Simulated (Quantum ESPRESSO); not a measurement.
A working Quantum ESPRESSO input for SrSnPt (Pnma, 12 atoms in the cell) (DFT, PBEsol, plane waves, GBRV 1.5 ultrasoft (PBESOL) pseudopotentials):

```fortran
&control
 calculation = 'scf'
 prefix = 'scf'
 outdir = './tmp'
 pseudo_dir = './'
 tprnfor = .true.
 tstress = .true.
/
&system
 ibrav = 8
 A = 7.70339000
 B = 4.74623000
 C = 8.02040000
 nat = 12
 ntyp = 3
 ecutwfc = 40
 ecutrho = 320
 occupations = 'smearing'
 smearing = 'marzari-vanderbilt'
 degauss = 0.0099958
/
&electrons
 conv_thr = 1e-10
 mixing_beta = 0.4
/
ATOMIC_SPECIES
Sr    87.6200  sr_pbesol_v1.uspp.F.UPF
Sn   118.7100  sn_pbesol_v1.4.uspp.F.UPF
Pt   195.0840  pt_pbesol_v1.4.uspp.F.UPF
ATOMIC_POSITIONS crystal
Sr    0.97998000    0.75000000    0.68209000
Sr    0.02002000    0.25000000    0.31791000
Sr    0.52002000    0.25000000    0.18209000
Sr    0.47998000    0.75000000    0.81791000
Sn    0.33832000    0.75000000    0.42502000
Sn    0.66168000    0.25000000    0.57498000
Sn    0.16168000    0.25000000    0.92502000
Sn    0.83832000    0.75000000    0.07498000
Pt    0.79947000    0.25000000    0.89334000
Pt    0.20053000    0.75000000    0.10666000
Pt    0.70053000    0.75000000    0.39334000
Pt    0.29947000    0.25000000    0.60666000
K_POINTS automatic
4 7 4  1 1 1
```

The run converged in 14 iterations: free energy E − TS -23930.2340 eV; Fermi level (on the code's own zero) 12.42 eV; pressure -2.55 GPa; largest force (vector length) 0.050 eV/Å. Each of these slips is then made, one at a time:

(1)
```diff
- conv_thr = 1e-10
+ conv_thr = 1.0d-2
```

(2)
```diff
- ecutrho = 320
```

Question: How does each altered input end?

Answer: 
(1) A convergence threshold that is too loose. The run converged in 6 iterations without an error; against the sound input the free energy rises by 1.0 meV/atom, the pressure goes from -2.55 to -4.35 GPa and the largest force goes from 0.050 to 0.091 eV/Å. The full log also holds: “SCF correction compared to forces is large: reduce conv_thr to get better values”.

(2) The density cutoff falls back to its default of four times ecutwfc, lower than the sound input's but enough for these quantities here. The run converged in 14 iterations, and against the sound input the free energy hardly moves (within 1 meV/atom), the pressure stays at -2.55 GPa and the largest force stays at 0.050 eV/Å.

The starting cell comes from a database of computed structures (which also holds hypothetical and non-ambient phases and stackings), without a prior relaxation at this level. Spin polarisation is off.

Left out of this page: 3 runs of the series outside the window shown, repeating another row's setting, or not comparable.
